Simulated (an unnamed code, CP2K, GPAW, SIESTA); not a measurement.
**One structure in several programs: PdI₂ (Pnnm, 6 atoms in the cell)**

Band-structure calculation.

```
PdI2
1.0
    7.04285     0.00000     0.00000
    0.00000     8.03338     0.00000
    0.00000     0.00000     3.90736
Pd I
2 4
Direct
  0.00000   0.00000   0.00000
  0.50000   0.50000   0.50000
  0.30319   0.35933   0.00000
  0.69681   0.64067   0.00000
  0.80319   0.14067   0.50000
  0.19681   0.85933   0.50000
```

Shared settings, as the unnamed code writes them: kpoints.mp_grid.grid = 2 2 3; scf.occupations.method = fixed. Potentials and cutoffs stand in the table.

```
code                                                                                                                            model  gap along the path (eV)  smallest direct gap (eV)       cutoff
------  -----------------------------------------------------------------------------------------------------------------------------  -----------------------  ------------------------  -----------
GPAW                                                                            PBEsol, GPAW PAW datasets PBEsol (made by gpaw-setup)                     0.65                      1.02       600 eV
unnamed                                                                                               PBEsol, PAW files made with PBE                     0.67                      0.96      default
SIESTA  GGA PBEsol, numerical atomic orbitals DZP, PseudoDojo PBEsol standard norm-conserving potentials (rewritten from UPF to PSML)                     0.55                      0.84  grid 400 Ry
CP2K                                                       PBEsol, GPW, DZVP-MOLOPT-SR-GTH basis, GTH-PBE potentials (GTH_POTENTIALS)                     0.58                      0.87  grid 500 Ry
```

Spin-orbit coupling is off in all runs, though it can change the gaps of iodides.

The spread over the programs that give each value: gap along the path within 0.12 eV; smallest direct gap within 0.18 eV. The band paths were not sampled alike: GPAW's has 40 k-points in all, CP2K's 100, and the unnamed code's leaves out the segments Y–T, U–X and S–R. A coarse path can miss the smallest gap, so part of the spread may come from sampling.

SIESTA and CP2K use small atom-centred bases, whose incompleteness enters pressures, forces and empty levels differently from a plane-wave cutoff.

The starting cell comes from a database of computed structures (which also holds hypothetical and non-ambient phases and stackings), without a prior relaxation at this level. Its lattice was rescaled by a random factor within 2.5 % of one.

Left out of this page: Quantum ESPRESSO and Elk (not drawn, or without a comparable value).

Keys are those of the unnamed code.
